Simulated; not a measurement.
## MoS2: pressure series

Base system: MoS2 in a three-layer stacking, not the common 2H or 3R polytype (space group P-6m2, No. 187; a = 3.1723 Å, c = 19.2396 Å).

Cell and atoms are relaxed at each pressure.

Computed with r2SCAN+rVV10, no spin-orbit coupling.

Two rows of this table had their results exchanged by mistake.

| pressure | volume per atom (Å³) | shortest distance (Å) | band gap |
|---|---|---|---|
| P = −1 GPa | 19.42 | 2.407 | 1.19 eV |
| P = 0.3 GPa | 18.49 | 2.402 | 1.09 eV |
| P = 0.7 GPa | 18.31 | 2.401 | 1.05 eV |
| P = 1.5 GPa | 18.02 | 2.398 | 0.99 eV |
| P = 3 GPa | 16.70 | 2.379 | 0.69 eV |
| P = 5 GPa | 17.15 | 2.386 | 0.80 eV |
| P = 7.5 GPa | 17.60 | 2.393 | 0.90 eV |
| P = 10 GPa | 16.33 | 2.372 | 0.60 eV |

Problem. Which two?

Solution. The rows for P = 3 GPa and P = 7.5 GPa: the volume has to fall steadily with pressure, so 17.60 Å³ belongs to P = 3 GPa and 16.70 Å³ to P = 7.5 GPa.

Relaxations keep the symmetry of their start, so a distortion to a lower symmetry or another phase is not found.
